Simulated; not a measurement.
```xyz
45
Lattice="4.1504 0.0000 0.0000 0.0000 4.1504 0.0000 0.0000 0.0000 38.3162" Properties=species:S:1:pos:R:3 pbc="T T T"
Ba     0.0000     0.0000     0.0267
O      2.0752     2.0752     0.0273
Zr     2.0752     2.0752     2.1617
O      2.0752     0.0000     2.1609
O      0.0000     2.0752     2.1609
Ba     0.0000     0.0000     4.2981
O      2.0752     2.0752     4.2968
Zr     2.0752     2.0752     6.4333
O      2.0752     0.0000     6.4320
O      0.0000     2.0752     6.4320
Ba     0.0000     0.0000     8.5694
O      2.0752     2.0752     8.5682
Zr     2.0752     2.0752    10.7047
O      2.0752     0.0000    10.7035
O      0.0000     2.0752    10.7035
Ba     0.0000     0.0000    12.8409
O      2.0752     2.0752    12.8397
Zr     2.0752     2.0752    14.9762
O      2.0752     0.0000    14.9750
O      0.0000     2.0752    14.9750
Ba     0.0000     0.0000    17.1124
O      2.0752     2.0752    17.1112
Zr     2.0752     2.0752    19.2476
O      2.0752     0.0000    19.2465
O      0.0000     2.0752    19.2465
Ba     0.0000     0.0000    21.3838
O      2.0752     2.0752    21.3826
Zr     2.0752     2.0752    23.5191
O      2.0752     0.0000    23.5180
O      0.0000     2.0752    23.5180
Ba     0.0000     0.0000    25.6553
O      2.0752     2.0752    25.6539
Zr     2.0752     2.0752    27.7911
O      2.0752     0.0000    27.7909
O      0.0000     2.0752    27.7909
Ba     0.0000     0.0000    29.9306
O      2.0752     2.0752    29.9239
Zr     2.0752     2.0752    32.0672
O      2.0752     0.0000    32.0931
O      0.0000     2.0752    32.0931
Sr     0.0000     0.0000    34.1498
O      2.0752     2.0752    34.1500
Hf     2.0752     2.0752    36.2190
O      2.0752     0.0000    36.1922
O      0.0000     2.0752    36.1922
```

The numbers are results of PBE (plane waves to 420 eV, PAW), not measurements. Spin–orbit coupling is left out; PBE gaps are too small against experiment. Its k-point mesh 6×6×1, Fermi–Dirac width 0.01 eV.

Q: This cell holds two materials in layers. Name them, and give its gap.

A: A (001) superlattice of 8 unit cells of BaZrO3 and 1 of SrHfO3 (both in the cubic perovskite type), in-plane lattice that of SrHfO3; the cell holds Ba8O27Zr8Sr1Hf1 (SrHfO3 held in this type, which need not be the stable form; untilted, as the cell's symmetry holds it, where a distortion can lie lower; ending in P4mm with a mean c/a of 1.03, so no longer cubic).
```
Quantity                                                                                  Result
-------------------------------------------------------------------------  ---------------------
strain of bulk BaZrO3 held on this lattice, in plane and along the normal  -1.82 %, then +1.05 %
PBE gap of the superlattice over the mesh and listed points off it                       3.16 eV
```
